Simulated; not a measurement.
## Step by step: surface energy of the P(010) slab, the mean of its two faces

Subject: the surface energy of the P(010) slab, the mean of its two faces. Reaction: 8 P (black phosphorus) → cell A.

A: a slab of P (black phosphorus, Cmce) cut along (010), 8 atoms, rectangular cell of 3.32 × 4.16 Å (13.8 Å²), symmetry Pbcm, 7.2 Å thick under 16 Å of vacuum, in-plane vectors held at the crystal's; planes from bottom to top: P2 × 4, in two layers with no bond between them; all atoms within 0.5 Å of the crystal's sites, so no reconstruction; spin state with PBE: run without spin.

Method: PAW, neutral cells at 0 K with nuclei at rest, on structures from PBE+D3(BJ). The program runs with its default PAW set. Other levels take these structures. The lattices are those relaxed with PBE+D3(BJ), so at other levels the solids can be strained, which adds to the spread. A dispersion term (D3(BJ), or D4 for r2SCAN) was computed beside these levels and is taken off wherever the name lacks it.

Total energies of the cells in eV, at zero smearing width. They compare only within one column; the weights balance every element.

| cell | atoms | weight | r2SCAN | LDA |
|---|---|---|---|---|
| A: P(010) slab | 8 | +1 | -6072.83708 | -5807.28800 |
| P (black phosphorus) | 4 | −2 | -3036.47871 | -2903.83261 |

r2SCAN: (-6072.83708) − 2 × (-3036.47871) = 0.1203 eV; dividing by 2 × 13.824 Å² and converting at 16.022 J/m² per eV/Å² gives 0.07 J/m².

LDA: (-5807.28800) − 2 × (-2903.83261) = 0.3772 eV; dividing by 2 × 13.824 Å² and converting at 16.022 J/m² per eV/Å² gives 0.22 J/m².
